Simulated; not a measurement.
H interstitial in diamond (the name describes the start): one set of geometries, relaxed with PBE, evaluated (PAW, plane waves to 420 eV, 500 eV under r2SCAN) with r2SCAN, HSE06.

Details: 216-site cell; Γ-point k-points; start: void with 4C nearest, which H leaves on relaxing (the cell ends with R-3m symmetry at charge −1 and Cm at charge 0, so the levels aren't those of H in the tetrahedral void); charged states image-corrected; not converged in cell size; flagged in the runs: zone-centre sampling.

```csv
quantity,r2SCAN,HSE06
host gap (eV),4.34,…
ε(+1/0) above the VBM (eV),0.94,…
ε(0/−1) above the VBM (eV),3.35,…
neutral formation energy against H2 molecule (eV),4.81,…
largest moment on one atom at charge 0 (μB),0.14,…
```

Question: Given the lower rungs, what does HSE06 give?

Answer: 
- host gap (eV), HSE06: 5.29
- ε(+1/0) above the VBM (eV), HSE06: 1.44
- ε(0/−1) above the VBM (eV), HSE06: 3.76
- neutral formation energy against H2 molecule (eV), HSE06: 4.84
- largest moment on one atom at charge 0 (μB), HSE06: 0.13

The program is a first-principles code.
